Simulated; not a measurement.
O on the N site (O_N) in epsilon TaN (start: the N site; 72-site cell, 4×4×4 Γ-centred sampling), Ta-rich (Δμ(N) = -1.91 eV, Δμ(O) = -3.80 eV, bounded by Ta2N (P-31m), Ta2O5 (C2/c); only phases computed here count, gases as isolated molecules at 0 K). Method: PBE, PAW (plane waves to 420 eV). In charge state 0 (not spin-polarised) the formation energy is 1.32 eV. The crystal has 4.34 × 10^22 N sites per cm³.

Question: Estimate the equilibrium concentration at 900 K in the dilute limit, leaving out vibrational entropy and degeneracy.

Answer: kT = 0.0776 eV; c = N exp(−E_f / kT) = 4.34 × 10^22 × exp(−17.0) ≈ 2 × 10^15 cm^-3. An error of 0.2 eV in E_f moves this by a factor of 13.
